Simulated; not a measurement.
SiS2 (I-42d), PBEsol, rigid bands. Band gap 2.90 eV, N_c = 9.74e18 cm⁻³ and N_v = 1.32e20 cm⁻³ at 300 K, conductivity masses along z (a = (-2.75, 2.75, 4.30) Å; b = (2.75, -2.75, 4.30) Å; c = (2.75, 2.75, -4.30) Å) of 0.377 mₑ (electrons) and 1.28 mₑ (holes). Take k_BT = 0.02585 eV.

Problem. Find the intrinsic carrier density and the intrinsic Fermi level.

Solution. n_i = √(N_c N_v) exp(−E_g/2k_BT) = 3.59e19 × exp(−56.09) = 1.6e-5 cm⁻³. The level lies (k_BT/2) ln(N_v/N_c) = 34 meV from mid-gap (positive towards the conduction band). Each 0.1 eV added to the gap lowers n_i by a factor of 6.9.

Problem. What thermal injection velocity √(2k_BT/πm) limits a ballistic channel along the direction named?

Solution. 8.76e6 cm/s for electrons and 4.76e6 cm/s for holes, a ratio of √(m_h/m_e) = 1.84, for dilute carriers.

Problem. A film of it is 3 nm thick, with its normal along the direction named. Estimate the confinement energies in an infinite well.

Solution. ħ²π²/(2m t²) = 0.376 eV·nm²/(m/mₑ × t²) gives 111 meV for electrons and 32.6 meV for holes, so the gap would widen to about 3.04 eV. Finite barriers and nonparabolic bands lower this, and with several valleys or bands the heaviest mass along the normal sets the lowest level, not this average.

Rigid bands with the computed gap; masses take one relaxation time for all states. Spin-orbit coupling is left out; where it splits the top of the valence band, N_v and the p-type Seebeck coefficient come out somewhat high without it.

Formula and space group known from diffraction (Crystallography Open Database), not checked to be the room-temperature form: SiS2 (I-42d).
